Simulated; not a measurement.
A relaxation of the atoms of ZrS2 (P3m1, 3 atoms in the cell) with the program.

Method: PBE (plane waves, PAW).

The change in words: one atom moved by 0.15 angstrom; relax: default → atoms; relax.f_tol: default → 0.001 eV/Å. Reference geometry:
```
CELL_PARAMETERS angstrom
      1.83549    -3.17916     0.00000
      1.83549     3.17916     0.00000
      0.00000     0.00000     5.83746
ATOMIC_POSITIONS crystal
  Zr 0.00000 0.00000 0.00000
  S  0.33333 0.66667 0.25000
  S  0.66667 0.33333 0.75000
```

Reference input (self-consistent single point, DFT, PBE, plane waves, default PAW files): basis.ecutwfc = 420 eV; kpoints.mp_grid.grid = 8 8 4; hamiltonian.xc = pbe; hamiltonian.pseudopotentials = {kind: paw} (the program's default PAW files); scf.occupations.method = fermi_dirac; scf.occupations.width = 0.02 eV. This run's input differs from it in these lines:

Input:
```diff
@@ -7,5 +7,5 @@
   atoms:
-    - { symbol: Zr, position: [0.00000000, 0.00000000, 0.00000000] }
-    - { symbol: S, position: [0.33333333, 0.66666667, 0.25000000] }
-    - { symbol: S, position: [0.66666667, 0.33333333, 0.75000000] }
+    - { symbol: Zr, position: [0.00000000, 0.00000000, 0.02569600] }
+    - { symbol: S, position: [0.33333300, 0.66666700, 0.25000000] }
+    - { symbol: S, position: [0.66666700, 0.33333300, 0.75000000] }
 basis:
@@ -19,2 +19,4 @@
   occupations: { method: fermi_dirac, width: 0.02 eV }
+relax:
+  f_tol: 0.001
 output:
```

The program printed (abridged):

```
   [... SCF lines of the steps left out ...]
relax step   1: F+E_penalty+E_count = -5992.45687839 eV  Δ(F+E_penalty+E_count) = +0.000e0 eV  max|allowed force component| = 2.064e0 eV/Å  Δτ_max = 0.0000 Å  (6 SCF iters, dr2 threshold 1.00e-7 eV, accepted)
relax step   2: F+E_penalty+E_count = -5992.49557525 eV  Δ(F+E_penalty+E_count) = -3.870e-2 eV  max|allowed force component| = 1.509e0 eV/Å  Δτ_max = 0.1663 Å  (6 SCF iters, dr2 threshold 1.00e-4 eV, accepted)
   [... lines left out ...]
relax step   5: F+E_penalty+E_count = -5992.61359914 eV  Δ(F+E_penalty+E_count) = -4.079e-5 eV  max|allowed force component| = 2.094e-2 eV/Å  Δτ_max = 0.0044 Å  (4 SCF iters, dr2 threshold 5.66e-8 eV, accepted)
relax step   6: F+E_penalty+E_count = -5992.61363657 eV  Δ(F+E_penalty+E_count) = -3.743e-5 eV  max|allowed force component| = 9.373e-5 eV/Å  Δτ_max = 0.0018 Å  (3 SCF iters, dr2 threshold 2.12e-7 eV, accepted)
relax step   7: F+E_penalty+E_count = -5992.61363660 eV  Δ(F+E_penalty+E_count) = -3.240e-8 eV  max|allowed force component| = 2.448e-5 eV/Å  Δτ_max = 0.0000 Å  (4 SCF iters, accepted)
the relaxation is at rest under the 6 symmetry operations that the run kept from its start: a minimum is not shown …
Stability not checked: this state was not tested for a lower state beside it, because too few of the mixer's solves of this state at the end of the SCF gave a …
Free energy (F): -5992.613637 eV
Internal energy: -5992.613637 eV  (E = F + TS)
E sigma→0 (E₀):  -5992.613637 eV
Fermi energy:    7.576129 eV
--- Forces (eV/Å), atoms counted from 1 ---
  atom   1  Zr     0.00000000     0.00000000     0.00000843
  atom   2  S      0.00000000    -0.00000000     0.00001589
   [... lines left out ...]
  F+E_penalty+E_count = -5992.61363660 eV   max|allowed force component| = 2.448e-5 eV/Å
  atoms:
    - { symbol: Zr, position: [-5.040543889049879e-18, -5.040543889049874e-18, 0.008565244121535242] }
    - { symbol: S, position: [0.3333333333333333, 0.6666666666666665, 0.25635129497801556] }
    - { symbol: S, position: [0.6666666666666665, 0.3333333333333333, 0.7607794609004492] }
```

The run converged. 

Summary of the result:
- Free energy E − TS (on the zero of these files): -5992.6136 eV
- Top of the valence band (on the code's own zero): 7.15 eV
- Gap on the k-point mesh: 0.85 eV
- Pressure: 1.32 GPa
- Relaxation steps: 7

The starting cell has typed, rounded lattice constants, without a prior relaxation at this level. Its lattice was rescaled by up to half a per cent. For this run, on top of that: one atom moved by 0.15 angstrom. The relaxation keeps the symmetry of its start, so its end need not be a minimum. The program's pressure includes its estimate of the finite-basis (Pulay) stress.
